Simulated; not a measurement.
```yaml
crystal:
  lattice:
    - [-0.00786, 8.58094, 8.58819]
    - [8.58016, -0.01050, 8.59083]
    - [8.57881, 8.58222, -0.00915]
  atoms:
    - { symbol: Ga, position: [0.00454, 0.00218, 0.99610] }
    - { symbol: Ga, position: [0.00210, 0.00176, 0.33332] }
    - { symbol: Ga, position: [0.00175, 0.00318, 0.66331] }
    - { symbol: In, position: [0.99959, 0.32961, 0.00200] }
    - { symbol: Ga, position: [0.00224, 0.32587, 0.34039] }
    - { symbol: Ga, position: [0.00012, 0.32831, 0.66495] }
    - { symbol: In, position: [0.00019, 0.66861, 0.99762] }
    - { symbol: In, position: [0.00071, 0.66309, 0.33569] }
    - { symbol: In, position: [0.99597, 0.67056, 0.66709] }
    - { symbol: Ga, position: [0.33372, 0.99756, 0.00018] }
    - { symbol: Ga, position: [0.32633, 0.00191, 0.33788] }
    - { symbol: Ga, position: [0.33168, 0.99973, 0.66667] }
    - { symbol: In, position: [0.33337, 0.33159, 0.00097] }
    - { symbol: Al, position: [0.32854, 0.32765, 0.33820] }
    - { symbol: In, position: [0.33526, 0.33021, 0.66694] }
    - { symbol: In, position: [0.33531, 0.66955, 0.99624] }
    - { symbol: In, position: [0.33421, 0.66957, 0.33139] }
    - { symbol: Ga, position: [0.33653, 0.67199, 0.66352] }
    - { symbol: In, position: [0.66614, 0.00097, 0.99662] }
    - { symbol: In, position: [0.66471, 0.00024, 0.33735] }
    - { symbol: Ga, position: [0.66658, 0.99836, 0.66872] }
    - { symbol: In, position: [0.66835, 0.33564, 0.99586] }
    - { symbol: In, position: [0.66793, 0.33162, 0.33493] }
    - { symbol: Ga, position: [0.67134, 0.33396, 0.66354] }
    - { symbol: Ga, position: [0.66396, 0.67288, 0.99388] }
    - { symbol: In, position: [0.66516, 0.66467, 0.33633] }
    - { symbol: Al, position: [0.66480, 0.66615, 0.66849] }
    - { symbol: P, position: [0.08812, 0.07106, 0.08744] }
    - { symbol: P, position: [0.08290, 0.08263, 0.41776] }
    - { symbol: P, position: [0.08373, 0.08268, 0.74994] }
    - { symbol: P, position: [0.07770, 0.41214, 0.09835] }
    - { symbol: P, position: [0.08720, 0.40295, 0.42166] }
    - { symbol: P, position: [0.07821, 0.41261, 0.74510] }
    - { symbol: P, position: [0.07918, 0.76307, 0.07936] }
    - { symbol: P, position: [0.07943, 0.76317, 0.41215] }
    - { symbol: P, position: [0.09300, 0.75870, 0.74073] }
    - { symbol: P, position: [0.40745, 0.07440, 0.09292] }
    - { symbol: P, position: [0.40413, 0.08649, 0.42129] }
    - { symbol: P, position: [0.42058, 0.07142, 0.75404] }
    - { symbol: P, position: [0.41156, 0.41179, 0.09819] }
    - { symbol: P, position: [0.41121, 0.41190, 0.41151] }
    - { symbol: P, position: [0.42580, 0.42640, 0.74059] }
    - { symbol: P, position: [0.42476, 0.75827, 0.07493] }
    - { symbol: P, position: [0.40844, 0.75958, 0.42407] }
    - { symbol: P, position: [0.42202, 0.75446, 0.73746] }
    - { symbol: P, position: [0.76359, 0.07914, 0.07937] }
    - { symbol: P, position: [0.75912, 0.07474, 0.42561] }
    - { symbol: P, position: [0.75418, 0.08773, 0.73788] }
    - { symbol: P, position: [0.74417, 0.43248, 0.07845] }
    - { symbol: P, position: [0.75975, 0.40782, 0.42412] }
    - { symbol: P, position: [0.75451, 0.42124, 0.73703] }
    - { symbol: P, position: [0.74512, 0.74587, 0.07874] }
    - { symbol: P, position: [0.74579, 0.74519, 0.43063] }
    - { symbol: P, position: [0.73723, 0.75463, 0.75248] }
```

The mixing enthalpy is taken against the end members in the zinc blende type, relaxed in the same cell and mesh.

Level of theory: PBE (plane waves to 420 eV, PAW). No spin–orbit coupling; PBE gaps are too small against experiment. Its k-point mesh 2×2×2 shifted by 0.5, 0.5, 0.5, Fermi–Dirac width 0.01 eV.

**Question.** Give the composition and order of this alloy cell, and its volume, bond lengths, mixing enthalpy and gap.

**Answer.** A 54-atom cell of (Al,Ga,In)P started in the zinc blende structure, site fractions Al 0.074, Ga 0.444, In 0.481, short-range order 0.00 among the nearest mixed sites of the first mixed sublattice (0 is random, a negative value favours unlike neighbours), space group P1 at the end.
* **volume per atom**: 23.46 Å³
* **In–P bonds (within 1.22 times the sum of covalent radii)**: 2.552 Å on average, from 2.529 to 2.587 (52)
* **Ga–P bonds (within 1.22 times the sum of covalent radii)**: 2.419 Å on average, from 2.368 to 2.459 (48)
* **Al–P bonds (within 1.22 times the sum of covalent radii)**: 2.398 Å on average, from 2.360 to 2.434 (8)
* **mixing enthalpy per site of the mixed sublattice**: 49 meV
* **departure of the mean lattice parameter from Vegard's line**: under 0.15 %, inside the noise of the relaxations
* **PBE gap over the mesh and listed points off it**: 0.85 eV
